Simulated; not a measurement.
Total energies of slabs of the (110) face of diamond (9.020 Å² a face), relaxed in the 1x1 cell at growing thickness on one mesh; they count from the potentials' own zero. For a series of one composition E(N) = N·e + 2γA once the faces are apart.

These are PBE (plane waves to 420 eV, PAW) values and carry that method's errors.

| slab | atoms N | E (eV) |
|---|---|---|
| 14 atoms | 14 | -3505.496 |
| 16 atoms | 16 | -4007.121 |
| 18 atoms | 18 | -4508.732 |
| 20 atoms | 20 | ? |
| 22 atoms | 22 | -5511.964 |
| 24 atoms | 24 | -6013.579 |
| 28 atoms | 28 | -7016.811 |

### Question
Fit a straight line y = a·x + b by least squares to the 6 complete rows (x: atoms N; y: E (eV)).

### Answer
the means are x̄ = 20.3333333 and ȳ = -5093.95050; Σ(x − x̄)² = 139.33 and Σ(x − x̄)(y − ȳ) = -34945.9070, so a = -250.80794 and b = ȳ − a·x̄ = 5.8110. The largest residual is 0.0049. The slope is the bulk energy an atom on this mesh, and γ = b/2A = 5.16 J/m² (1 eV/Å² = 16.02 J/m²); the thickest slab against a separate bulk run gives 5.16 J/m².

### Question
What does the line predict for the withheld row, 20 atoms, and what did the calculation give?

### Answer
the line gives -5010.348; the calculation gave -5010.348, a miss of 0.000, of the size of the fitted rows' scatter and rounding.
